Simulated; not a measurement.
Take KNbO3 (space group P4mm, No. 99; a = 3.9695 Å, c = 4.0668 Å) as the base.

Modification: a hydrostatic pressure of 3 GPa.

Levels (PAW): PBEsol (420 eV, scalar-relativistic without spin-orbit coupling); r2SCAN (500 eV, spin-orbit coupling left out); HSE06 (420 eV, spin-orbit coupling left out).

One geometry, relaxed with PBEsol, under each level:

```json
[
 {"level": "PBEsol", "band gap": "1.58 eV", "lowest conduction level above the VBM at special points": "Γ 1.58 eV; Z 1.70 eV; X 2.19 eV; R 4.37 eV", "pressure": "2.99 GPa"},
 {"level": "r2SCAN", "band gap": "2.03 eV", "lowest conduction level above the VBM at special points": "Γ 2.03 eV; Z 2.15 eV; X 2.61 eV; R 4.75 eV", "pressure": "4.62 GPa"},
 {"level": "HSE06", "band gap": "…", "lowest conduction level above the VBM at special points": "…", "pressure": "–"}
]
```

Question: Give the withheld HSE06 results.

Answer: 
- HSE06, band gap: 2.93 eV
- HSE06, lowest conduction level above the VBM at special points: Γ 2.93 eV; Z 3.05 eV; X 3.54 eV

Single points use the geometry relaxed with PBEsol. Their cutoffs differ, which shifts pressures a little. The hybrid gap comes from the SCF mesh plus the semilocal run's edge points and a few special points and is an upper bound. Load acts through the strain it causes; cell and atoms are relaxed under it. Stability against distortions was not tested. This is not the structure that KNbO3 has at room temperature and ambient pressure.
